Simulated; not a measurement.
Consider Mg2Ge in the anti-fluorite structure (space group Fm-3m, No. 225; a = 6.421 Å). Axes: x, y, z lie along the cube axes.

Computed with an electronic-structure code, PBE, PAW, cutoff 420 eV, scalar-relativistic without spin-orbit coupling.

Perturbation: uniaxial strain ε_xx = −0.52 %, all other strain components held at zero, atoms relaxed at fixed cell.

**Question.** Predict the stress tensor and what it implies for the stiffness.

**Answer.** Stress of the strained cell less that of the base (GPa, compression positive):
```
   0.56    0.00    0.00
   0.00    0.11    0.00
   0.00    0.00    0.11
```

Then −Δσ_ii/ε with ε = -0.0052 gives relaxed-ion elastic constants: C11 ≈ 108 GPa.

Stability against distortions was not tested.
